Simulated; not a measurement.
Results of PBE (PAW) for SmMg₃ (Fm-3m, No. 225).

Run with plane-wave cutoff 520 eV, spin-polarised with parallel moments, scalar-relativistic PAW data made under PBE.

Computed at the level's own relaxed cell.

What does this level give for the equilibrium lattice constant a?


* **equilibrium lattice constant a**: 7.474 Å

Note: the magnetic order was assumed, not searched for or taken from measurement; the 4f shell is treated without U or exact exchange, so its levels and filling can be wrong.

Spin–orbit coupling is not included.

Static lattice: no zero-point or thermal effects.

Computing time: around 90 core-seconds (rough).

The program is a quantum-chemistry and plane-wave code.
